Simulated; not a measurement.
BN, alloy series

Base system: BN in the zinc blende structure (space group F-43m, No. 216; a = 3.606 Å).

The other end (x = 1) is BAs in the zinc blende structure (space group F-43m, No. 216): 13.55 Å³/atom, gap 1.08 eV.

As replaces a fraction x of N; each row is one arrangement (x, atoms in the cell, starting space group or random), fully relaxed.

Method: PBEsol, scalar-relativistic without spin-orbit coupling.

Candidates:
(a) x(As) = 0.75, 8 atoms, R3m
(b) x(As) = 0.75, 8 atoms, Cm
(c) x(As) = 0.5, 8 atoms, Pmn2_1

Notes on the quantities. mixing energy: to 0.01 eV only: unlike meshes or grids.

**Question.** Order them by mixing energy, lowest first.

**Answer.** (b) x(As) = 0.75, 8 atoms, Cm (+0.39 eV/atom), (a) x(As) = 0.75, 8 atoms, R3m (+0.48 eV/atom), (c) x(As) = 0.5, 8 atoms, Pmn2_1 (+0.53 eV/atom)

A case with no gap was solved on a k-mesh chosen for an insulator, which is coarse for it. These are small ordered cells, not random alloys; other orderings at the same x differ. No symmetry-breaking start was tried, so stability is untested. All final runs are without spin polarisation. A zero or small gap at this level can be the functional's error rather than a property of the material.
